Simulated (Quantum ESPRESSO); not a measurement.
## A short convergence ladder for Rb₂S (Fm-3m, 3 atoms in the cell)

```xyz
3
Lattice="0.0000 3.9003 3.9003 3.9003 0.0000 3.9003 3.9003 3.9003 0.0000" Properties=species:S:1:pos:R:3 pbc="T T T"
Rb     5.8505     5.8505     5.8505
Rb     1.9502     1.9502     1.9502
S      0.0000     0.0000     0.0000
```

Base method: LDA (PZ), GBRV 1.5 ultrasoft (LDA) pseudopotentials (plane waves; Quantum ESPRESSO).

Base settings: ecutwfc = 40 Ry; ecutrho = 200 Ry; occupations = smearing; smearing = fd; degauss = 0.0036749 Ry; potentials = {Rb: rb_lda_v1.uspp.F.UPF, S: s_lda_v1.4.uspp.F.UPF}; K_POINTS = automatic 3 3 3 0 0 0; conv_thr = 1e-08 Ry; mixing_beta = 0.7.

**Zone-centre phonons against the SCF threshold**

In this ladder: occupations = fixed; smearing = default; degauss = default; nbnd = 16; ph.x.tr2_ph = 1e-14; ph.x.fildyn = dyn.G; ph.x.epsil = true; dynmat.x.fildyn = dyn.G; dynmat.x.asr = crystal.

The mesh stays at the base's, so the ladder's end is converged at best in this setting alone.

Frequencies are those of the unrelaxed cell, without the LO-TO term of polar crystals.

Only quantities that move along the ladder and can be compared are tabulated.

| conv_thr | highest zone-centre frequency (cm⁻¹) | lowest optical frequency (cm⁻¹) | largest Born charge (mean of the diagonal) (e) | mean ε∞ |
|---|---|---|---|---|
| 7.3e-05 Ry | 109.8 | 79.1 | 2.025 | 3.591 |
| 7.3e-07 Ry | 124.4 | 74.2 | 1.995 | 3.559 |
| 7.3e-09 Ry | 126.8 | 73.2 | 1.991 | 3.556 |
| 7.3e-13 Ry | 126.8 | 73.2 | 1.991 | 3.556 |

Coarsest conv_thr that holds the mean ε∞ within 0.02 of the last step, with all finer ones: 7.3e-07 Ry; the step before is off by 0.036.

Coarsest conv_thr that holds the highest zone-centre frequency within 2 cm⁻¹ of the last step, with all finer ones: 7.3e-09 Ry; the step before is off by 2.4 cm⁻¹.

Coarsest conv_thr that holds the largest Born charge (mean of the diagonal) within 0.02 e of the last step, with all finer ones: 7.3e-07 Ry; the step before is off by 0.034 e.

On the base run: the starting cell comes from a database of computed structures (which also holds hypothetical and non-ambient phases and stackings), without a prior relaxation at this level. Its lattice was rescaled by up to half a per cent.
